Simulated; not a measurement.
```
CELL_PARAMETERS angstrom
      0.00000     2.91216     2.91216
      2.91216     0.00000     2.91216
      2.91216     2.91216     0.00000
ATOMIC_POSITIONS crystal
  Cd 0.00000 0.00000 0.00000
  S  0.25000 0.25000 0.25000
```

All values below come from PBEsol, rigid bands (plane waves, PAW, scalar-relativistic). Cell: cell and atoms relaxed with PBEsol.

Q: What conductivity effective mass do dilute electrons have at 300 K?

A: 0.127 mₑ.

Q: What conductivity effective mass do dilute holes have at 300 K?

A: 0.83 mₑ.

Q: And the band gap?

A: 1.01 eV at this level; semilocal functionals usually fall short of the measured gap.

Rigid bands, one relaxation time for all states, no polarons. Spin-orbit coupling is left out; where it splits the top of the valence band it changes the hole mass and lowers the gap by about a third of the splitting.

CdS (F-43m) is not the form stable at room temperature and pressure; it is a metastable, high-pressure, high- or low-temperature or hypothetical form.
